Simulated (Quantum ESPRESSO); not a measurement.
## Quantum ESPRESSO run on Mo (Im-3m, 1 atom in the cell): self-consistent single point

Computed with LDA (PZ), PSlibrary ultrasoft (LDA) pseudopotentials (plane waves; Quantum ESPRESSO).

Input:

```fortran
&control
    calculation = 'scf'
    prefix = 'mo'
    outdir = './tmp/'
    pseudo_dir = './'
    verbosity = 'high'
    tprnfor = .true.
    tstress = .true.
/
&system
    ibrav = 0
    nat = 1
    ntyp = 1
    ecutwfc = 55
    ecutrho = 330
    occupations = 'smearing'
    smearing = 'fermi-dirac'
    degauss = 0.0073499
/
&electrons
    conv_thr = 1.0e-11
    mixing_beta = 0.5
/
ATOMIC_SPECIES
Mo    95.9500  Mo.pz-spn-rrkjus_psl.1.0.0.UPF
ATOMIC_POSITIONS crystal
Mo    0.0000000000    0.0000000000    0.0000000000
K_POINTS automatic
11 11 11  0 0 0
CELL_PARAMETERS angstrom
  -1.5671250000     1.5671250000     1.5671250000
   1.5671250000    -1.5671250000     1.5671250000
   1.5671250000     1.5671250000    -1.5671250000
```

Output, abridged:

```
     file Mo.pz-spn-rrkjus_psl.1.0.0.UPF: wavefunction(s)  4S renormalized
     Message from routine setup:
     using ibrav=0 with symmetry is DISCOURAGED, use correct ibrav instead
     G-vector sticks info
     --------------------
     sticks:   dense  smooth     PW     G-vecs:    dense   smooth      PW
     Sum         649     435    139                10473     5721    1061

     bravais-lattice index     =            0
     lattice parameter (alat)  =       5.1294  a.u.
     unit-cell volume          =     103.8885 (a.u.)^3
     number of atoms/cell      =            1
     number of atomic types    =            1
     number of electrons       =        14.00
     number of Kohn-Sham states=           11
     kinetic-energy cutoff     =      55.0000  Ry
     charge density cutoff     =     330.0000  Ry
     scf convergence threshold =      1.0E-11
     mixing beta               =       0.5000
     number of iterations used =            8  plain     mixing
     Exchange-correlation= LDA
                           (   1   1   0   0   0   0   0)

     crystal axes: (cart. coord. in units of alat)
               a(1) = (  -0.577350   0.577350   0.577350 )
               a(2) = (   0.577350  -0.577350   0.577350 )
               a(3) = (   0.577350   0.577350  -0.577350 )

     reciprocal axes: (cart. coord. in units 2 pi/alat)
               b(1) = (  0.000000  0.866025  0.866025 )
               b(2) = (  0.866025  0.000000  0.866025 )
               b(3) = (  0.866025  0.866025  0.000000 )

     ./Mo.pz-spn-rrkjus_psl.1.0.0.UPF
     Pseudo is Ultrasoft + core correction, Zval = 14.0
     Using radial grid of 1229 points,  6 beta functions with:
     Q(r) pseudized with 0 coefficients

     atomic species   valence    mass     pseudopotential
     Mo               14.00    95.95000     Mo( 1.00)

     48 Sym. Ops., with inversion, found

   Cartesian axes

     site n.     atom                  positions (alat units)
         1        Mo     tau(   1) = (   0.0000000   0.0000000   0.0000000  )

   Crystallographic axes

     site n.     atom                  positions (cryst. coord.)
         1        Mo     tau(   1) = (  0.0000000  0.0000000  0.0000000  )

     number of k points=    56  Fermi-Dirac smearing, width (Ry)=  0.0073
                       cart. coord. in units 2pi/alat
        k(    1) = (   0.0000000   0.0000000   0.0000000), wk =   0.0015026
        k(    2) = (   0.0787296   0.0787296   0.0000000), wk =   0.0180316
        k(    3) = (   0.1574592   0.1574592   0.0000000), wk =   0.0180316
   [... 53 lines left out ...]

     Dense  grid:    10473 G-vectors     FFT dimensions: (  30,  30,  30)

     Smooth grid:     5721 G-vectors     FFT dimensions: (  25,  25,  25)

     Initial potential from superposition of free atoms

     starting charge      13.9993, renormalised to      14.0000

     Self-consistent Calculation

     iteration #  1     ecut=    55.00 Ry     beta= 0.50
     Davidson diagonalization with overlap

---- Real-time Memory Report at c_bands before calling an iterative solver
            77 MiB given to the printing process from OS
            21 MiB allocation reported by mallinfo(arena+hblkhd)
------------------
     ethr =  1.00E-02,  avg # of iterations =  3.3

     Threshold (ethr) on eigenvalues was too large:
     Diagonalizing with lowered threshold

     Davidson diagonalization with overlap

---- Real-time Memory Report at c_bands before calling an iterative solver
            86 MiB given to the printing process from OS
            50 MiB allocation reported by mallinfo(arena+hblkhd)
------------------
     ethr =  2.52E-04,  avg # of iterations =  1.7

     total energy              =    -139.66091122 Ry
     estimated scf accuracy    <       0.03754162 Ry

     iteration #  2     ecut=    55.00 Ry     beta= 0.50
     Davidson diagonalization with overlap

---- Real-time Memory Report at c_bands before calling an iterative solver
            86 MiB given to the printing process from OS
            52 MiB allocation reported by mallinfo(arena+hblkhd)
------------------
     ethr =  2.68E-04,  avg # of iterations =  2.0

     total energy              =    -139.66690806 Ry
     estimated scf accuracy    <       0.00116932 Ry

     iteration #  3     ecut=    55.00 Ry     beta= 0.50
     Davidson diagonalization with overlap

---- Real-time Memory Report at c_bands before calling an iterative solver
            88 MiB given to the printing process from OS
            52 MiB allocation reported by mallinfo(arena+hblkhd)
------------------
     ethr =  8.35E-06,  avg # of iterations =  2.4

     total energy              =    -139.66691192 Ry
     estimated scf accuracy    <       0.00021781 Ry

   [... 3 blocks of this kind left out ...]

     iteration #  7     ecut=    55.00 Ry     beta= 0.50
     Davidson diagonalization with overlap

---- Real-time Memory Report at c_bands before calling an iterative solver
            88 MiB given to the printing process from OS
            53 MiB allocation reported by mallinfo(arena+hblkhd)
------------------
     ethr =  1.47E-11,  avg # of iterations =  2.0

     total energy              =    -139.66691930 Ry
     estimated scf accuracy    <          8.7E-11 Ry

     iteration #  8     ecut=    55.00 Ry     beta= 0.50
     Davidson diagonalization with overlap

---- Real-time Memory Report at c_bands before calling an iterative solver
            88 MiB given to the printing process from OS
            53 MiB allocation reported by mallinfo(arena+hblkhd)
------------------
     ethr =  6.22E-13,  avg # of iterations =  2.0

     End of self-consistent calculation

          k = 0.0000 0.0000 0.0000 (   683 PWs)   bands (ev):

   -39.6651 -12.9483 -12.9483 -12.9483  14.1572  20.0721  20.0721  20.0721
    23.1292  23.1292  36.5023

     occupation numbers
     1.0000   1.0000   1.0000   1.0000   1.0000   1.0000   1.0000   1.0000
     0.0000   0.0000   0.0000

          k = 0.0787 0.0787 0.0000 (   700 PWs)   bands (ev):

   -39.6438 -13.0747 -12.9872 -12.9493  14.5235  19.8662  20.0319  20.4231
    22.8490  23.1369  36.7618

     occupation numbers
     1.0000   1.0000   1.0000   1.0000   1.0000   1.0000   1.0000   0.9999
     0.0000   0.0000   0.0000

   [... 54 blocks of this kind left out ...]

     the Fermi energy is    21.4128 ev

!    total energy              =    -139.66691930 Ry
     estimated scf accuracy    <          3.8E-13 Ry
     smearing contrib. (-TS)   =      -0.00224616 Ry
     internal energy E=F+TS    =    -139.66467314 Ry

     The total energy is F=E-TS. E is the sum of the following terms:
     one-electron contribution =     -17.40032315 Ry
     hartree contribution      =      17.51446574 Ry
     xc contribution           =     -19.34914876 Ry
     ewald contribution        =    -120.42966697 Ry

     convergence has been achieved in   8 iterations

     Forces acting on atoms (cartesian axes, Ry/au):

     atom    1 type  1   force =     0.00000000    0.00000000    0.00000000

     Total force =     0.000000     Total SCF correction =     0.000000

          total   stress  (Ry/bohr**3)                   (kbar)     P=      -63.54
  -0.00043190   0.00000000   0.00000000          -63.54        0.00        0.00
   0.00000000  -0.00043190   0.00000000            0.00      -63.54        0.00
   0.00000000   0.00000000  -0.00043190            0.00        0.00      -63.54

   JOB DONE.
```

The run converged in 8 iterations.

The starting cell has typed, rounded lattice constants, without a prior relaxation at this level. Its lattice was rescaled by up to half a per cent. Spin polarisation is off. With a pressure of about -6 GPa the cell is away from its equilibrium volume at this level.
